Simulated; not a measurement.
We look at the energy change on adding H to slab B from H2 (gas). Reaction: cell B + 1/2 H2 (gas) → cell A. The sign is products less reactants.

Cell A: a slab of W (bcc, Im-3m) cut along (110), 8 atoms, oblique cell of 3.18 × 2.76 Å (7.2 Å²), symmetry Cm within 0.02 Å, 14.5 Å thick under 16 Å of vacuum, in-plane vectors held at the crystal's; planes from bottom to top: W × 7 | H, its two faces unlike (dipole correction applied); added, foreign or displaced atoms, above the top plane: H bound to 3 W at 1.90–2.05 Å; against B it holds H more, on a cell with one atom a plane; spin state with PBE: run without spin, k-point mesh 18×20×1.
```xyz
8
Lattice="3.1838 0.0000 0.0000 1.5919 2.2513 0.0000 0.0000 0.0000 30.4662" Properties=species:S:1:pos:R:3 pbc="T T T"
W     -0.0001    -0.0003     8.0564
W      1.5919    -0.0009    10.2260
W      0.0000    -0.0005    12.4852
W      1.5920     0.0002    14.7370
W      0.0000    -0.0029    16.9899
W      1.5920    -0.0119    19.2439
W     -0.0002    -0.0575    21.4565
H      1.5920     0.6367    22.5487
```

Cell B: a slab of W (bcc, Im-3m) cut along (110), 7 atoms, oblique cell of 3.18 × 2.76 Å (7.2 Å²), symmetry Cmmm within 0.02 Å, 13.4 Å thick under 16 Å of vacuum, in-plane vectors held at the crystal's; planes from bottom to top: W × 7; all atoms within 0.5 Å of the crystal's sites, in a cell too small to show a reconstruction; spin state with PBE: run without spin, k-point mesh 18×20×1.
```
W
1.0
    3.18384     0.00000     0.00000
    1.59192     2.25131     0.00000
    0.00000     0.00000    29.50787
W
7
Direct
  0.00000   0.00000   0.27363
  0.50000   0.00000   0.34717
  0.00000   0.00000   0.42371
  0.50000   0.00000   0.50000
  0.00000   0.00000   0.57629
  0.50000   0.00000   0.65283
  0.00000   0.00000   0.72637
```

Reference: an isolated H2 molecule (singlet) in a box of 11 × 11 × 13 Å.

Computed with an electronic-structure code (plane waves, PAW), its PAW set soft_1, cutoff 420 eV, 500 eV for r2SCAN. The structures are at rest with PBE, within the held lattices; other levels are single points on them. Neutral cells; Fermi-Dirac smearing of at most 0.10 eV in the solids, energies taken to zero width. The lattices are those relaxed with PBE, so at other levels the solids can be strained, which adds to the spread. A dispersion term (D3(BJ), or D4 for r2SCAN) was computed beside these levels and is taken off wherever the name lacks it. No zero-point or thermal terms. No structure search was made; lower ones may exist. Spin-orbit coupling is left out. Values are for these cell sizes. Cell A has symmetry Cm within 0.02 Å and got no random move, so less symmetric positions, which may lie lower, weren't tried.

### Question
What is the computed value (r2SCAN)?

### Answer
-0.79 eV, for cell B + 1/2 H2 (gas) → cell A.

### Question
How does the value move with the functional?

### Answer
```json
[
 {"Functional": "PBE", "value (eV)": "-0.72", "less r2SCAN": "0.07"}
]
```

The levels shown span 0.07 eV, from r2SCAN (-0.79) to PBE (-0.72).

The program is an electronic-structure code.
